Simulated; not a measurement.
AlAs under load (space group I-4m2), PBEsol with spin-orbit coupling, rigid bands run with an electronic-structure code. Condition of this run: uniaxial stress zz = -2 GPa (compression positive) (the target of the relaxation). Band gap 1.15 eV, N_c = 1.17e19 cm⁻³ and N_v = 8.09e18 cm⁻³ at 300 K, conductivity masses along x (a = (0.00, 2.81, 2.91) Å; b = (2.81, 0.00, 2.91) Å; c = (2.81, 2.81, 0.00) Å) of 0.394 mₑ (electrons) and 0.438 mₑ (holes). Take k_BT = 0.02585 eV.

Problem. Find the intrinsic carrier density and the intrinsic Fermi level.

Solution. n_i = √(N_c N_v) exp(−E_g/2k_BT) = 9.73e18 × exp(−22.24) = 2.1e9 cm⁻³. The level lies (k_BT/2) ln(N_v/N_c) = -5 meV from mid-gap (positive towards the conduction band). Each 0.1 eV added to the gap lowers n_i by a factor of 6.9.

Problem. What thermal injection velocity √(2k_BT/πm) limits a ballistic channel along the direction named?

Solution. 8.57e6 cm/s for electrons and 8.13e6 cm/s for holes, a ratio of √(m_h/m_e) = 1.05, for dilute carriers, each kind treated as one band with its conductivity mass.

Problem. What built-in voltage has an abrupt junction with N_A = 1e17 and N_D = 1e18 cm⁻³, all dopants ionised?

Solution. V_bi = E_g/e − (k_BT/e) ln(N_c N_v/(N_A N_D)) = 1.15 − 0.02585 × 6.85 = 0.97 V, for the computed gap.

Rigid bands with the computed gap; masses take one relaxation time for all states. PBEsol puts the gap of AlAs far too low, so the real intrinsic density is lower by orders of magnitude and the real built-in voltage is higher.
